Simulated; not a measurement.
Short convergence ladders for BN (P3m1, 4 atoms in the cell)

```
BN
1.0
    1.24574    -2.15768     0.00000
    1.24574     2.15768     0.00000
    0.00000     0.00000     6.62670
B N
2 2
Direct
  0.33333   0.66667   0.25755
  0.66667   0.33333   0.75000
  0.66667   0.33333   0.25000
  0.33333   0.66667   0.75000
```

Base method: PBE (plane waves, PAW).

Base settings: basis.ecutwfc = 420 eV; kpoints.mp_grid.grid = 11 11 4; hamiltonian.xc = pbe; hamiltonian.pseudopotentials = {kind: paw} (the program's default PAW files); scf.occupations.method = fermi_dirac; scf.occupations.width = 0.01 eV.

The count of work is k-points × plane waves × bands × iterations; it is no time. 

**The cutoff for other potential files**

Level: DFT, PBE, plane waves, harder PAW files (source: dft).

In this ladder: hamiltonian.pseudopotentials = {kind: paw, source: dft}.

The second cell is the first with its lattice scaled by 0.98.

The mesh stays at the base's, so the ladder's end is converged at best in this setting alone.

The first pressure column holds the program's estimate of the finite-basis (Pulay) stress, which hides part of the cutoff error; the other is without it.

Only quantities that move along the ladder and can be compared are tabulated.

| basis.ecutwfc | free energy less the last step's (meV/atom) | energy of the compressed cell less the first (meV/atom) | pressure (GPa) | pressure without the Pulay estimate (GPa) | count of work / last |
|---|---|---|---|---|---|
| 390 eV | 687.79 | 47.63 | 5.83 | -33.76 | 0.10 |
| 480 eV | 206.99 | 52.15 | 7.55 | -9.54 | 0.15 |
| 610 eV | 27.74 | 51.37 | 7.33 | 3.83 | 0.20 |
| 740 eV | 2.44 | 50.79 | 7.12 | 6.71 | 0.29 |
| 870 eV | 0.42 | 50.74 | 7.11 | 7.09 | 0.35 |
| 1045 eV | 0.25 | 50.72 | 7.11 | 7.09 | 0.47 |
| 1305 eV | 0.07 | 50.71 | 7.10 | 7.10 | 0.65 |
| 1740 eV | 0.00 | 50.70 | 7.10 | 7.10 | 1.0 |

Coarsest basis.ecutwfc that holds the free energy within 1 meV/atom of the last step, with all finer ones: 870 eV, at 0.35 of the last step's count of work; the step before is off by 2.4 meV/atom.

Coarsest basis.ecutwfc that holds the pressure without the Pulay estimate within 1 GPa of the last step, with all finer ones: 740 eV, at 0.29 of the last step's count of work; the step before is off by 3.3 GPa.

Coarsest basis.ecutwfc that holds the pressure within 0.05 GPa of the last step, with all finer ones: 740 eV, at 0.29 of the last step's count of work; the step before is off by 0.23 GPa.

The energy difference between the two cells stays within 1 meV/atom of the last step's from 610 eV on, the total only from 870 eV on: much of the error is common to both cells and cancels.

At the lowest cutoff the pressure without the Pulay estimate lies 40.9 GPa under the last step's, the usual sign of Pulay stress in an incomplete plane-wave basis.

**The density cutoff**

The mesh stays at the base's, so the ladder's end is converged at best in this setting alone.

Only quantities that move along the ladder and can be compared are tabulated.

```csv
basis.ecutrho_ratio,pressure (GPa)
2,7.23
3,7.06
4,7.06
5,7.06
6,7.06
8,7.06
10,7.06
12,7.06
16,7.06
```

Coarsest basis.ecutrho_ratio that holds the pressure within 0.1 GPa of the last step, with all finer ones: 3; the step before is off by 0.18 GPa.

On the base run: the starting cell has typed, rounded lattice constants, without a prior relaxation at this level. Its lattice was rescaled by up to half a per cent. One atom was moved a little off its site on purpose. In the base run, with a pressure of about 7 GPa the cell is away from its equilibrium volume at this level. A gap is left out here, as mesh or smearing make it unsure.

Keys are those of the program.
